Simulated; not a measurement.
## CdS with two functionals, 1 layer

Take CdS in the wurtzite structure (space group P6_3mc, No. 186; a = 4.1966 Å, c = 6.8302 Å) as the base. Axes: x lies along a and z along c of the hexagonal cell.

(Cell as relaxed with PBE.)

Levels (PAW, earlier PAW set): PBE (420 eV, without spin-orbit coupling); r2SCAN (500 eV, scalar-relativistic without spin-orbit coupling).

Each level relaxes its own structure.

```tsv
base	PBE	r2SCAN
volume per atom	26.04 Å³	25.41 Å³
lattice parameter a	4.197 Å	4.164 Å
band gap	1.11 eV	1.63 eV
```

Perturbation: a free-standing slab of 1 layer (4 atoms, 4 a layer) is cut normal to the y axis, with 15 Å of vacuum and the in-plane cell held at bulk.

```tsv
quantity	PBE	r2SCAN
shift of the gap caused by the change	+0.86 eV	?
band gap	1.97 eV	?
shortest interatomic distance	2.474 Å	?
```

Predict the r2SCAN column.


- shift of the gap caused by the change, r2SCAN: +0.76 eV
- band gap, r2SCAN: 2.39 eV
- shortest interatomic distance, r2SCAN: 2.455 Å

PBE's shift of the gap caused by the change lies 0.093 eV above r2SCAN's; PBE's band gap lies 0.42 eV below r2SCAN's; PBE's shortest interatomic distance lies 0.0181 Å above r2SCAN's (0.7 %). Neither level is exact; r2SCAN is the comparison here, not a measurement.

No phonon test of stability was made.
